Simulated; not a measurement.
The reference is Cs in the bcc (W type) structure (space group Im-3m, No. 229; a = 6.161 Å; relaxed with 0.1 eV smearing).

The values are results of PBE (PAW; 420 eV plane waves; scalar-relativistic without spin-orbit coupling), not measurements.

Before the change:

The pressure is 0.0 GPa.

It is then changed as follows: the cell is scaled by 0.9900 in all directions; the atoms relax in the strained cell.

Q: Predict the new energy relative to the base.

A: The energy increases by 0.6 meV/atom.

Q: What does the calculation give for the pressure after the change?

A: The pressure rises from about zero to 0.06 GPa. The rise is small because Cs is very soft.

Stability against distortions was not tested. The final runs are not spin-polarised.
